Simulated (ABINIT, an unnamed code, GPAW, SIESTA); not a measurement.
# Code comparison for NbIr (P4/mmm, 2 atoms in the cell)

Self-consistent single point.

```
CELL_PARAMETERS angstrom
      2.87823     0.00000     0.00000
      0.00000     2.87823     0.00000
      0.00000     0.00000     3.87415
ATOMIC_POSITIONS crystal
  Nb 0.50000 0.50000 0.50000
  Ir 0.00000 0.00000 0.00000
```

Shared settings, as the unnamed code writes them: kpoints.mp_grid.grid = 9 9 7; scf.occupations.method = fermi_dirac; scf.occupations.width = 0.0073 Ry. Potentials and cutoffs stand in the table.

| code | model | pressure (GPa) | cutoff |
|---|---|---|---|
| SIESTA | GGA PBEsol, numerical atomic orbitals DZP, PseudoDojo PBEsol standard norm-conserving potentials (rewritten from UPF to PSML) | -8.66 | grid 350 Ry |
| GPAW | PBEsol, GPAW PAW datasets PBEsol (made by gpaw-setup) | -9.12 | 550 eV |
| unnamed code | PBEsol, PAW files made with PBE | -8.04 | default |
| ABINIT | PBEsol, norm-conserving pseudopotentials (PseudoDojo nc-sr-04 PBEsol standard) | -8.02 | 41 Ha |

On the unnamed code's run: spin-orbit coupling is off. Spin polarisation is off.

The spread over the programs that give each value: pressure within 1.10 GPa.

SIESTA uses small atom-centred bases, whose incompleteness enters pressures, forces and empty levels differently from a plane-wave cutoff. The unnamed code's pressure is given at a fixed set of plane waves, as the other plane-wave codes print theirs; with its correction for the finite basis it is -8.00 GPa. In the pressure, GPAW (by 1.09) lies more than 1 GPa from the median of the plane-wave programs.

The starting cell comes from a database of computed structures (which also holds hypothetical and non-ambient phases and stackings), without a prior relaxation at this level.

Left out of this page: Elk and FLEUR (not drawn, or without a comparable value).

Keys are those of the unnamed code.
